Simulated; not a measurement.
Here is the system:

```xyz
2
Lattice="-0.0422 2.2510 2.2510 2.2510 -0.0422 2.2510 2.2510 2.2510 -0.0422" Properties=species:S:1:pos:R:3 pbc="T T T"
Ga    -0.0059    -0.0059    -0.0059
N      1.1208     1.1208     1.1208
```

Level of theory: PBE with spin-orbit coupling, rigid bands (plane waves, PAW). Condition of this run: biaxial stress in (111) of -8 GPa (compression positive) (the target of the relaxation). How the cell was made: cell and atoms relaxed with PBEsol, then loaded as said.

**Question.** What conductivity effective mass do dilute holes have at 300 K, taken from the conductivity averaged over directions?

**Answer.** 0.66 mₑ. This average hides a strong anisotropy: the holes are much lighter along [111] than in the (111) plane.

**Question.** Predict the electron conductivity mass (n e² τ/σ) at 300 K, again from the conductivity averaged over directions.

**Answer.** 0.154 mₑ. The electrons are only slightly heavier along [111] than in the (111) plane.

**Question.** And the band gap?

**Answer.** 1.43 eV at this level; semilocal functionals usually fall short of the measured gap.

Rigid bands, one relaxation time for all states, no polarons. Geometry: cell and atoms relaxed with PBEsol.

This is zinc-blende GaN, whose symmetry the stress lowers to R3m. Zinc blende is a metastable form; the one stable at room temperature and pressure is wurtzite (space group No. 186).
